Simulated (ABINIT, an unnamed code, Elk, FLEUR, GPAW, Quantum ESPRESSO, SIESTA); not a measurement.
**One structure in several programs: Ru (P1, 4 atoms in the cell)**

Self-consistent single point, at a second geometry (lattice scaled by 0.98). First geometry:

```yaml
crystal:
  lattice:
    - [2.68608, 0.00000, 0.00000]
    - [-1.34304, 2.32621, 0.00000]
    - [0.00000, 0.00000, 8.64248]
  atoms:
    - { symbol: Ru, position: [0.98266, 0.97961, 0.00325] }
    - { symbol: Ru, position: [0.98933, 0.00860, 0.49273] }
    - { symbol: Ru, position: [0.36360, 0.70050, 0.24872] }
    - { symbol: Ru, position: [0.66442, 0.31129, 0.75530] }
```

Shared settings, as the unnamed code writes them: kpoints.mp_grid.grid = 7 7 2; scf.occupations.method = fermi_dirac; scf.occupations.width = 0.05 eV. Potentials and cutoffs stand in the table.

| code | model | ΔF from the first geometry (meV/atom) | pressure (GPa) | largest force (eV/Å) | cutoff |
|---|---|---|---|---|---|
| Quantum ESPRESSO | PBE, GBRV 1.5 ultrasoft (PBE) pseudopotentials | 98.8 | 32.61 | 1.293 | 40 Ry |
| unnamed code | PBE, PAW files | 101.0 | 32.97 | 1.301 | 420 eV |
| SIESTA | GGA PBE, numerical atomic orbitals DZP, PseudoDojo PBE standard norm-conserving potentials (rewritten from UPF to PSML) | 106.7 | 34.89 | 1.540 | grid 400 Ry |
| ABINIT | PBE, norm-conserving pseudopotentials (PseudoDojo nc-sr-05 PBE standard) | 104.0 | 33.85 | 1.313 | 1143 eV |
| Elk | PBE, all-electron FP-LAPW, Elk's shipped species files, APW+lo basis with extra local orbitals | 104.0 | – | – | rgkmax 7.5 |
| GPAW | PBE, GPAW PAW datasets PBE (gpaw-data 1.0.1) | 96.7 | 31.77 | 1.284 | 600 eV |
| FLEUR | PBE, all-electron FLAPW (FLEUR), scalar-relativistic valence | 97.6 | – | 1.344 | Kmax 3.6 1/bohr |

Size of the force on each atom (eV/Å): Sizes of forces hide their directions.

```csv
code,Ru1,Ru2,Ru3,Ru4
Quantum ESPRESSO,0.785,1.293,1.000,1.020
unnamed code,0.788,1.301,1.002,1.026
SIESTA,0.828,1.540,1.018,1.181
ABINIT,0.791,1.313,1.005,1.035
GPAW,0.775,1.284,0.987,1.012
FLEUR,0.815,1.344,1.033,1.046
```

A dash marks a value that a program does not give, or that is left out as unsure.

On the unnamed code's run: spin polarisation is off.

The spread over the programs that give each value: ΔF from the first geometry within 10.0 meV/atom; pressure within 3.12 GPa; largest force within 0.256 eV/Å.

SIESTA uses small atom-centred bases, whose incompleteness enters pressures, forces and empty levels differently from a plane-wave cutoff. Elk and FLEUR treat all electrons, but the usual bases taken here (sphere radii, linearisation, local orbitals, empty states) were not tested for convergence, so the values are no reference for the others. The unnamed code's pressure is given at a fixed set of plane waves, as the other plane-wave codes print theirs; with its correction for the finite basis it is 33.26 GPa (the shift of 0.28 GPa shows how far the cutoff is from converged). In the pressure, SIESTA (by 2.10), ABINIT (by 1.05) and GPAW (by 1.02) lie more than 1 GPa from the median of the plane-wave programs. In the force vectors, SIESTA (by 0.251) lies more than 0.08 eV/Å from the median of the plane-wave programs.

The shared mesh is coarse (it stands for a supercell whose shortest vector is 17 Å), so the values are not converged in it.

The starting cell was generated: these elements placed on a structure prototype, without a prior relaxation; it need not be a known phase or ordering of this composition. Its atoms were displaced at random from the sites of space group no. 194. For this run, on top of that: lattice scaled by 0.98.

Keys are those of the unnamed code.
